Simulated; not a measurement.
Base system: HgS in the zinc blende structure (space group F-43m, No. 216; a = 5.8760 Å). Axes: x, y, z lie along the cube axes.

Structures relaxed with PBEsol, no spin-orbit coupling, earlier PAW set.

Base:

Simulated powder pattern, Cu Kα, λ = 1.54184 Å (kinematic, ideal powder, no thermal factors, no anomalous dispersion; the 14 strongest lines at most, above 2 %, up to 2θ = 90°):

```json
[
 {"2θ (°)": "26.27", "I/Imax (%)": "100", "hkl": "(111)"},
 {"2θ (°)": "30.42", "I/Imax (%)": "35", "hkl": "(200)"},
 {"2θ (°)": "43.57", "I/Imax (%)": "52", "hkl": "(220)"},
 {"2θ (°)": "51.59", "I/Imax (%)": "49", "hkl": "(311)"},
 {"2θ (°)": "54.06", "I/Imax (%)": "10.0", "hkl": "(222)"},
 {"2θ (°)": "63.31", "I/Imax (%)": "8.6", "hkl": "(400)"},
 {"2θ (°)": "69.76", "I/Imax (%)": "20", "hkl": "(331)"},
 {"2θ (°)": "71.85", "I/Imax (%)": "13", "hkl": "(420)"},
 {"2θ (°)": "79.99", "I/Imax (%)": "18", "hkl": "(422)"},
 {"2θ (°)": "85.96", "I/Imax (%)": "16", "hkl": "(511)"}
]
```

One thing is altered: uniaxial strain ε_xx = +2.94 %, all other strain components held at zero, atoms relaxed at fixed cell.

Predict the new powder pattern.


Simulated powder pattern, Cu Kα, λ = 1.54184 Å (kinematic, ideal powder, no thermal factors, no anomalous dispersion; the 14 strongest lines at most, above 2 %, up to 2θ = 90°):

```
2θ (°)  I/Imax (%)    hkl
------  ----------  -----
26.02          100  (111)
29.54           12  (200)
30.42           23  (020)
42.92           35  (220)
43.57           17  (022)
50.30           17  (311)
51.45           32  (131)
53.51           10  (222)
63.31          5.6  (040)
68.69           14  (331)
69.64          6.6  (133)
78.18          6.2  (422)
79.54           12  (242)
85.85          7.9  (151)
```

The indices refer to the base's conventional cell; one index is shown for lines that coincide. The space group is now I-4m2 (No. 119).

A case with no gap was solved on a k-mesh chosen for an insulator, which is coarse for it. Stability against distortions was not tested. The final runs are not spin-polarised.
